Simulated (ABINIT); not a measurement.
## Worked example: self-consistent single point of MoSeS (Amm2, 6 atoms in the cell) in ABINIT

Method of the run: PBEsol, norm-conserving pseudopotentials (PseudoDojo nc-sr-04 PBEsol standard) (plane waves; ABINIT).

Input:

```
# MoSeS, PseudoDojo nc-sr-04 PBEsol standard
pp_dirpath "./"
pseudos "Mo.upf, Se.upf, S.upf"
acell 3*1.0 Angstrom
rprim
        19.3987400000    0.0000000000    0.0000000000
         0.0000000000    1.6244850000    2.8139800000
         0.0000000000   -1.6244850000    2.8139800000
natom 6
ntypat 3
znucl 42 34 16
typat 1 1 2 2 3 3
xred
         0.0000000000    0.5559300000    0.5559300000
         0.5000000000    0.3329500000    0.3329500000
         0.5865700000    0.6662500000    0.6662500000
         0.4134300000    0.6662500000    0.6662500000
         0.0789000000    0.2226000000    0.2226000000
         0.9211000000    0.2226000000    0.2226000000
ecut 43
occopt 1
nband 38
kptopt 1
ngkpt 1 7 7
nshiftk 1
shiftk 0 0 0
nstep 50
toldfe 1.0e-09
diemac 12
prtwf 0
prtden 0
prtvol 1
enunit 2
```

Output, abridged:

```
 Symmetries : space group Am m 2 (# 38); Bravais oC (1-face-center ortho.)

 -outvars: echo values of preprocessed input variables --------
            acell      1.8897261329E+00  1.8897261329E+00  1.8897261329E+00 Bohr
           diemac      1.20000000E+01
             ecut      4.30000000E+01 Hartree
           enunit           2
              ixc     -116133
         kptrlatt        1    0    0      0    7    0      0    0    7
          kptrlen      4.29776446E+01
            natom           6
            nband          38
            ngfft         225      40      40
             nkpt          16
            nstep          50
             nsym           4
           ntypat           3
            rprim      1.9398740000E+01  0.0000000000E+00  0.0000000000E+00
                       0.0000000000E+00  1.6244850000E+00  2.8139800000E+00
                       0.0000000000E+00 -1.6244850000E+00  2.8139800000E+00
          spgroup          38
           toldfe      1.00000000E-09 Hartree
            typat      1  1  2  2  3  3
             xred      0.0000000000E+00  5.5593000000E-01  5.5593000000E-01
                       5.0000000000E-01  3.3295000000E-01  3.3295000000E-01
                       5.8657000000E-01  6.6625000000E-01  6.6625000000E-01
                       4.1343000000E-01  6.6625000000E-01  6.6625000000E-01
                       7.8900000000E-02  2.2260000000E-01  2.2260000000E-01
                       9.2110000000E-01  2.2260000000E-01  2.2260000000E-01
            znucl       42.00000   34.00000   16.00000

== DATASET  1 ==================================================================

 Real(R)+Recip(G) space primitive vectors, cartesian coordinates (Bohr,Bohr^-1):
 R(1)= 36.6583059  0.0000000  0.0000000  G(1)=  0.0272789  0.0000000  0.0000000
 R(2)=  0.0000000  3.0698318  5.3176515  G(2)=  0.0000000  0.1628754  0.0940265
 R(3)=  0.0000000 -3.0698318  5.3176515  G(3)=  0.0000000 -0.1628754  0.0940265
 Unit cell volume ucvol=  1.1968420E+03 bohr^3
 Angles (23,13,12)=  5.99948960E+01  9.00000000E+01  9.00000000E+01 degrees

 getcut: wavevector=  0.0000  0.0000  0.0000  ngfft= 225  40  40
         ecut(hartree)=     43.000   => boxcut(ratio)=   2.07003

12 -116133 2 -1 1640                          pspcod,pspxc,lmax,lloc,mmax
     nproj     2     2     2

12 -116133 2 -1 1198                          pspcod,pspxc,lmax,lloc,mmax
     nproj     2     2     2

12 -116133 2 -1 1146                          pspcod,pspxc,lmax,lloc,mmax
     nproj     2     2     2

   7.75395556E+03                                ecore*ucvol(ha*bohr**3)

_setup2: Arith. and geom. avg. npw (full set) are   16117.041   16117.003

--- !BeginCycle
solver: {iscf: 7, nstep: 50, nline: 4, wfoptalg: 0, }
tolerances: {toldfe: 1.00E-09, }
...

     iter   Etot(hartree)      deltaE(h)  residm     vres2
 ETOT  1  -399.25363903119    -3.993E+02 1.899E+00 3.719E+04
 ETOT  2  -400.83951071886    -1.586E+00 4.984E-02 7.753E+05
 ETOT  3  -404.84898136246    -4.009E+00 4.053E-02 4.662E+03
 ETOT  4  -404.95771020399    -1.087E-01 1.174E-02 1.751E+03
 ETOT  5  -404.96532870650    -7.619E-03 5.827E-03 1.338E+03
 ETOT  6  -404.96785296075    -2.524E-03 6.321E-03 1.227E+03
   [... 15 lines left out ...]
 ETOT 22  -404.98397096693    -2.216E-06 1.409E-04 2.146E-02
 ETOT 23  -404.98397126516    -2.982E-07 6.399E-04 1.172E-03
 ETOT 24  -404.98397127943    -1.427E-08 1.555E-04 8.571E-04
 ETOT 25  -404.98397127869     7.376E-10 4.207E-04 6.002E-04
 ETOT 26  -404.98397127964    -9.492E-10 1.904E-04 3.115E-05

 At SCF step   26, etot is converged :
  for the second time, diff in etot=  9.492E-10 < toldfe=  1.000E-09

 Cartesian components of stress tensor (hartree/bohr^3)
  sigma(1 1)=  2.86803221E-05  sigma(3 2)=  0.00000000E+00
  sigma(2 2)=  8.62599617E-05  sigma(3 1)=  0.00000000E+00
  sigma(3 3)=  8.65316346E-05  sigma(2 1)=  0.00000000E+00

 ----iterations are completed or convergence reached----

 reduced coordinates (array xred) for    6 atoms
       0.000000000000      0.555930000000      0.555930000000
       0.500000000000      0.332950000000      0.332950000000
       0.586570000000      0.666250000000      0.666250000000
       0.413430000000      0.666250000000      0.666250000000
       0.078900000000      0.222600000000      0.222600000000
       0.921100000000      0.222600000000      0.222600000000
 cartesian forces (eV/Angstrom) at end:
    1     -0.00000000000000    -0.00000000000000    -0.00021232095220
    2     -0.00000000000000    -0.00000000000000    -0.00268249764022
    3     -0.14433393749536    -0.00000000000000     0.00133741109302
    4      0.14433393749536    -0.00000000000000     0.00133741109302
    5     -0.13986916716608    -0.00000000000000     0.00010999820319
    6      0.13986916716608     0.00000000000000     0.00010999820319
 frms,max,avg= 6.7000075E-02 1.4433394E-01   0.000E+00  0.000E+00 -6.054E-06 e/A
 length scales=  1.889726132886  1.889726132886  1.889726132886 bohr
              =  1.000000000000  1.000000000000  1.000000000000 angstroms
 Fermi (or HOMO) energy (hartree) =   0.11169   Average Vxc (hartree)=  -0.29498
 Eigenvalues (hartree) for nkpt=  16  k points:
 kpt#   1, nband= 38, wtk=  0.02041, kpt=  0.0000  0.0000  0.0000 (reduced coord)
  -2.14358   -2.11253   -1.62619   -1.62619   -1.62618   -1.62618   -1.62433   -1.62433
  -1.62429   -1.62429   -1.62364   -1.62356   -1.19294   -1.18777   -1.18777   -1.16509
  -1.15612   -1.15611   -0.42023   -0.41168   -0.37430   -0.36915   -0.10939   -0.08710
  -0.01036   -0.01032    0.03059    0.03061    0.03699    0.04204    0.04207    0.04342
   0.07971    0.07978    0.10068    0.10227    0.18845    0.18848
 prteigrs : prtvol=0 or 1, do not print more k-points.

 Fermi (or HOMO) energy (eV) =   3.03912   Average Vxc (eV)=  -8.02685
 Eigenvalues (   eV  ) for nkpt=  16  k points:
 kpt#   1, nband= 38, wtk=  0.02041, kpt=  0.0000  0.0000  0.0000 (reduced coord)
 -58.32984  -57.48483  -44.25093  -44.25093  -44.25059  -44.25059  -44.20018  -44.20017
 -44.19926  -44.19925  -44.18136  -44.17938  -32.46157  -32.32094  -32.32079  -31.70372
 -31.45957  -31.45936  -11.43507  -11.20239  -10.18532  -10.04506   -2.97659   -2.37022
  -0.28191   -0.28088    0.83233    0.83281    1.00664    1.14394    1.14477    1.18160
   2.16910    2.17094    2.73955    2.78299    5.12786    5.12882
 prteigrs : prtvol=0 or 1, do not print more k-points.

--- !EnergyTerms
comment             : Components of total free energy in Hartree
kinetic             :  2.08951432951974E+02
hartree             :  3.76172925735956E+02
xc                  : -7.47600696477200E+01
Ewald energy        :  3.61353008467314E+01
psp_core            :  6.47867912447102E+00
local_psp           : -8.73040154661024E+02
non_local_psp       : -8.49220856300318E+01
total_energy        : -4.04983971279643E+02
total_energy_eV     : -1.10201742996376E+04
band_energy         : -5.79505711646916E+01
...

-Cartesian components of stress tensor (GPa)         [Pressure= -1.9758E+00 GPa]
- sigma(1 1)=  8.43804065E-01  sigma(3 2)=  0.00000000E+00
- sigma(2 2)=  2.53785526E+00  sigma(3 1)=  0.00000000E+00
- sigma(3 3)=  2.54584816E+00  sigma(2 1)=  0.00000000E+00

 Calculation completed.
```

The run converged in 26 iterations.

The cell holds alternating MoS2 and MoSe2 layers, not a mixed MoSeS layer. Their Mo planes lie 9.7 Å apart, much further than in the bulk crystals, so the layers are nearly isolated. It comes from a database of computed structures (which also holds hypothetical and non-ambient phases and stackings), without a prior relaxation at this level.

Cost on one core of a shared machine: roughly 10 min.
